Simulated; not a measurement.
Sc on the 1x1 (100) surface of rock-salt ZrN (cut with top plane N + Zr), one in a 2x2 cell, energies for each (42.2 Å²). Energies are against an atom of hcp Sc, without zero-point or thermal terms; each row is named by its start.

Host crystal: rock-salt ZrN, a metal or without a clear band gap (PBE).

Method: PBE (plane waves to 420 eV, PAW).

Model: 33-atom slab, 7.0 Å thick at the start under the adsorbate (thin: gaps and levels are the slab's own), 5x5x1 mesh, Fermi-Dirac 0.1 eV, dipole correction, 16 atoms held, the rest relaxed; each run with such symmetry as its start has; no spin, no spin-orbit, no U, no dispersion correction.

A negative adsorption energy means that the adsorbate is more stable on the surface than in its reference. Starts that drift may end in the same place. Heights count from the host atoms within 0.3 Å of the top one.

```csv
starting site,E_ads (eV),height (Å),nearest host atom (Å),bonded to,Δ work function (eV),lateral drift (Å)
top N,1.31,2.13,N 2.06,N + 4 Zr,0.36,0.0
top Zr,3.24,2.98,Zr 2.98,Zr,…,0.0
hollow N-N-Zr-Zr,…,1.97,N 2.39,2 N + 2 Zr,…,0.0
bridge N-Zr (span 2.3 Å),1.31,2.13,N 2.06,N + 4 Zr,0.36,1.1
```

**Question.** What belongs in the gaps?

**Answer.** 
- top Zr, Δ work function (eV): 0.71
- hollow N-N-Zr-Zr, E_ads (eV): 2.12
- hollow N-N-Zr-Zr, Δ work function (eV): 0.76
